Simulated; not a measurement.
(CdSe)3/(MgTe)3 wurtzite (11-20) superlattice on CdSe (MgTe held in this type, which need not be the stable form), space group Pmc2_1.

```
CELL_PARAMETERS angstrom
      7.59097     0.00000     0.00000
      0.00000     7.15444     0.00000
      0.00000     0.00000    13.80594
ATOMIC_POSITIONS crystal
  Cd 0.99148 0.01029 0.00230
  Se 0.00709 0.38435 0.00100
  Cd 0.67518 0.51029 0.00230
  Se 0.65958 0.88435 0.00100
  Cd 0.49226 0.01039 0.16000
  Se 0.50630 0.38510 0.16000
  Cd 0.17441 0.51039 0.16000
  Se 0.16037 0.88510 0.16000
  Cd 0.99148 0.01029 0.31770
  Se 0.00709 0.38435 0.31900
  Cd 0.67518 0.51029 0.31770
  Se 0.65958 0.88435 0.31900
  Mg 0.51020 0.98271 0.48004
  Te 0.50800 0.37184 0.48637
  Mg 0.15647 0.48271 0.48004
  Te 0.15866 0.87184 0.48637
  Mg 0.00214 0.98707 0.66000
  Te 0.01419 0.37506 0.66000
  Mg 0.66453 0.48707 0.66000
  Te 0.65248 0.87506 0.66000
  Mg 0.51020 0.98271 0.83995
  Te 0.50800 0.37184 0.83363
  Mg 0.15647 0.48271 0.83995
  Te 0.15866 0.87184 0.83363
```

Method: PBE (plane waves to 420 eV, PAW). No spin–orbit coupling; with elements this heavy it can move edges by tenths of an eV. Its k-point mesh 3×4×2, Fermi–Dirac width 0.01 eV.

Question: List the levels next to the gap at Γ of this cell's own (folded) zone, from the top of the valence band (the table ends after a fixed count of bands, which can cut a degenerate set).

Answer: 
| band | E − E_v (eV) |
|---|---|
| v4 | -0.567 |
| v3 | -0.219 |
| v2 | -0.055 |
| v1 | 0.000 |
| c1 | 1.255 |
| c2 | 2.288 |
| c3 | 2.788 |
| c4 | 3.104 |
